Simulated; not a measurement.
Data:

End structure of the (110) surface of rock-salt AgCl in its 1x1 cell (cut with top plane Ag + Cl, bottom plane Ag + Cl), outermost plane spacing 1.98 Å in the ideal cut:

```yaml
crystal:
  lattice:
    - [3.96687, 0.00000, 0.00000]
    - [0.00000, 5.61000, 0.00000]
    - [0.00000, 0.00000, 28.00000]
  atoms:
    - { symbol: Ag, position: [0.50000, 0.50000, 0.29524] }
    - { symbol: Cl, position: [0.50000, 0.00000, 0.28662] }
    - { symbol: Ag, position: [0.00000, 0.00000, 0.35292] }
    - { symbol: Cl, position: [0.00000, 0.50000, 0.35906] }
    - { symbol: Ag, position: [0.50000, 0.50000, 0.43100] }
    - { symbol: Cl, position: [0.50000, 0.00000, 0.42879] }
    - { symbol: Ag, position: [0.00000, 0.00000, 0.50000] }
    - { symbol: Cl, position: [0.00000, 0.50000, 0.50000] }
    - { symbol: Ag, position: [0.50000, 0.50000, 0.56900] }
    - { symbol: Cl, position: [0.50000, 0.00000, 0.57121] }
    - { symbol: Ag, position: [0.00000, 0.00000, 0.64708] }
    - { symbol: Cl, position: [0.00000, 0.50000, 0.64094] }
    - { symbol: Ag, position: [0.50000, 0.50000, 0.70476] }
    - { symbol: Cl, position: [0.50000, 0.00000, 0.71338] }
```

Model: 14-atom slab, Ag7Cl7, 11.9 Å thick at the start, 7x5x1 mesh, Fermi-Dirac 0.025 eV, dipole correction, all atoms relaxed; symmetry of the start imposed; no spin, no spin-orbit, no U.

### Question
Give the electron affinity (the ionisation potential less the bulk band gap) at the level PBE.

### Answer
4.77 eV

### Question
Estimate the surface energy (mean of both faces) that PBE returns for this input.

### Answer
17 meV/Å²

### Question
Give the ionisation potential (bulk valence edge below the top vacuum level) at the level PBE.

### Answer
5.69 eV
